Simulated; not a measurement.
The decay constant κ of evanescent states in the gap governs leakage through a thin film.

Here is the system:

```
CELL_PARAMETERS angstrom
      3.48711     0.00000     0.00000
      0.00000     3.48711     0.00000
      1.74355    -1.74355     2.46576
ATOMIC_POSITIONS crystal
  Hf 0.00000 0.00000 0.00000
  O  0.25000 0.25000 0.50000
  O  0.75000 0.75000 0.50000
```

The cell is strained (all lengths scaled by 0.98); by r2SCAN it stands under a pressure of 24.2 GPa.

Transport runs along the normal of the first two printed cell vectors, the (001) plane of the conventional cell.

The gap is the functional's own. No spin-orbit coupling. Mid-gap values are those at the computed energy nearest the middle.

**Question.** Give the band gap and the smallest decay constant κ at mid-gap that r2SCAN yields.

**Answer.** Gap 4.50 eV on a 12×12×12 mesh; κ = 0.298 1/Å, at the zone centre.
